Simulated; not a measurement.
Base system: SiS2 (space group Ibam, No. 72; made of chains).

```xyz
6
Lattice="-2.9015 4.9459 2.7728 2.9015 -4.9459 2.7728 2.9015 4.9459 -2.7728" Properties=species:S:1:pos:R:3 pbc="T T T"
S      1.7428     3.8104     2.7728
S      1.1587    -1.1355     2.7728
S      1.7428     6.0814     0.0000
S      1.1587     1.1355     0.0000
Si     0.0000     0.0000     4.1591
Si     0.0000     0.0000     1.3864
```

The other end (x = 1) is CS₂ (space group Ibam, No. 72; a hypothetical phase, not in the database extracts checked; made of chains): 20.32 Å³/atom, gap 1.63 eV; this end may not be an ambient phase.

All numbers come from r2SCAN, no spin-orbit coupling.

It is then changed as follows: C replaces 75.0 % of the Si, ordered in a cell of 12 atoms (starting symmetry C2) and fully relaxed.

Starting cell:

```yaml
crystal:
  lattice:
    - [-2.72091, 4.63801, 2.60014]
    - [-2.72091, -4.63801, 2.60014]
    - [5.44182, 0.00000, 5.20028]
  atoms:
    - { symbol: S, position: [0.48505, 0.71462, 0.40016] }
    - { symbol: S, position: [0.98505, 0.21462, 0.90016] }
    - { symbol: S, position: [0.03538, 0.26495, 0.34984] }
    - { symbol: S, position: [0.53538, 0.76495, 0.84984] }
    - { symbol: S, position: [0.46462, 0.23505, 0.15016] }
    - { symbol: S, position: [0.96462, 0.73505, 0.65016] }
    - { symbol: S, position: [0.01495, 0.78538, 0.09984] }
    - { symbol: S, position: [0.51495, 0.28538, 0.59984] }
    - { symbol: C, position: [0.37500, 0.37500, 0.37500] }
    - { symbol: C, position: [0.87500, 0.87500, 0.87500] }
    - { symbol: C, position: [0.12500, 0.12500, 0.12500] }
    - { symbol: Si, position: [0.62500, 0.62500, 0.62500] }
```

Task: What happens to the deviation of the volume from the linear?

Result: The deviation of the volume from the linear (Vegard-type) interpolation amounts to +0.6 %.

Task: How does this affect the mixing energy?

Result: The mixing energy comes out as +42 meV/atom (against an end that may be hypothetical).

Task: What happens to the gap character?

Result: The gap character (in this cell's own zone, which can be folded) amounts to indirect, k = (1/3, 1/3, 1/4) in the run's primitive reciprocal basis → Y.

Task: What does the calculation give for the mean first-shell distances after the change?

Result: The mean first-shell distances amounts to Si–S 2.124 Å (end compound 2.134 Å), C–S 1.833 Å (end compound 1.824 Å).

These are small ordered cells, not random alloys; other orderings at the same x differ. Whether these cells are dynamically stable was not tested. No dispersion term is included, though the crystal is made of layers, chains or molecules, so its spacings can come out too wide. Labels are those of the standard path for the cell's own space group.
